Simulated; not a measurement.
Base system: TiC in the rock salt structure (space group Fm-3m, No. 225; a = 4.3331 Å; relaxed with 0.1 eV smearing). Axes: x, y, z lie along the cube axes.

Structures relaxed with PBE (plane waves to 420 eV, PAW, without spin-orbit coupling).

Base:

Simulated powder pattern, Co Kα, λ = 1.79026 Å (kinematic, ideal powder, no thermal factors, no anomalous dispersion; the 8 strongest lines at most, above 2 %, up to 2θ = 90°):

```csv
2θ (°),I/Imax (%),hkl
41.93,88,(111)
48.81,100,(200)
71.51,57,(220)
86.49,32,(311)
```

After one change:

Simulated powder pattern, Co Kα, λ = 1.79026 Å (kinematic, ideal powder, no thermal factors, no anomalous dispersion; the 8 strongest lines at most, above 2 %, up to 2θ = 90°):

```json
[
 {"2θ (°)": "41.72", "I/Imax (%)": "23"},
 {"2θ (°)": "42.24", "I/Imax (%)": "65"},
 {"2θ (°)": "49.02", "I/Imax (%)": "100"},
 {"2θ (°)": "71.48", "I/Imax (%)": "29"},
 {"2θ (°)": "72.20", "I/Imax (%)": "28"},
 {"2θ (°)": "86.33", "I/Imax (%)": "8.2"},
 {"2θ (°)": "87.01", "I/Imax (%)": "16"},
 {"2θ (°)": "87.36", "I/Imax (%)": "8.0"}
]
```

What was done to the base?
(A) biaxial strain −1.25 %, plane normal [111], relaxed out of plane
(B) biaxial strain −2.08 %, plane normal [111], relaxed out of plane
(C) biaxial strain +2.08 %, plane normal [111], relaxed out of plane
(D) biaxial strain −0.83 %, plane normal [111], relaxed out of plane

D, biaxial strain −0.83 %, plane normal [111], relaxed out of plane. Its volume per atom is 10.05 Å³ against 10.17 Å³, and its space group is R-3m (No. 166).

Stability against distortions was not tested. All final runs are without spin polarisation.

The program is a first-principles code.
